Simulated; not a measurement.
Antifluorite Li2O: properties by level of theory

Reference values: lattice constant a 4.573 Å (measured, low temperature, a(T) extrapolated to 0 K; zero-point expansion not removed; as tabulated in Shukla et al. (1998), arXiv:cond-mat/9803380); bulk modulus 89 GPa (measured, low temperature, extrapolated to 0 K; zero-point effect not removed; as tabulated in Shukla et al. (1998), arXiv:cond-mat/9803380); cohesive energy 4.06 ± 0.03 eV/atom (worked out here from tabulated enthalpies at 298 K, copied from a table, unchecked, brought to a static lattice with a Debye model, atoms in their spin–orbit ground levels; inputs from the CRC Handbook); band gap 8 eV (measured, temperature not stated, no zero-point or thermal correction; as tabulated in Das et al. (2018), arXiv:1807.05623).

```tsv
level (code)	equilibrium lattice constant a (Å)	bulk modulus (GPa)	cohesive energy (eV/atom)	band gap (eV)
revPBE	4.685	72.9	3.70	5.01
PBEsol-D3(BJ)	4.495	92.2	4.35	4.98
r²SCAN	4.573	87.1	3.98	5.77
r²SCAN+rVV10	4.562	88.6	4.04	5.72
PBE0	4.568	88.2	3.83	7.39
Hartree–Fock	4.557	95.1	2.67	15.07
```

Differences from the reference values (errors of the level alone only where the reference is corrected to a static lattice):

| level | lattice constant a (%) | bulk modulus (%) | cohesive energy (eV/atom) | band gap (eV) |
|---|---|---|---|---|
| revPBE | +2.45 | -18.1 | -0.36 | -2.99 |
| PBEsol-D3(BJ) | -1.71 | +3.6 | +0.29 | -3.02 |
| r²SCAN | 0.00 | -2.1 | -0.08 | -2.23 |
| r²SCAN+rVV10 | -0.24 | -0.4 | -0.02 | -2.28 |
| PBE0 | -0.11 | -0.9 | -0.23 | -0.61 |
| Hartree–Fock | -0.35 | +6.9 | -1.39 | +7.07 |

Nearest: lattice constant a, not ranked (one source); bulk modulus, not ranked (one source); cohesive energy, not ranked (one source); band gap, not ranked (one source).

Computed values are for a static lattice.  Band gaps are at the level's own equilibrium cell, except those of r²SCAN, PBE0 and Hartree–Fock, which are at the measured cell. Cutoffs and k meshes differ between the levels. The program's density-functional and Hartree–Fock values are scalar-relativistic unless marked +SOC, with PAW data made under PBE.

The program's density-functional and Hartree–Fock values are scalar-relativistic unless marked +SOC, with PAW data made under PBE.

Differences are worked out from the printed values.

Free atoms are spin-polarised, in the lowest state found; at levels without +SOC their spin–orbit coupling is left out.

Static lattice: no zero-point or thermal effects.

The program is a quantum-chemistry and plane-wave code.
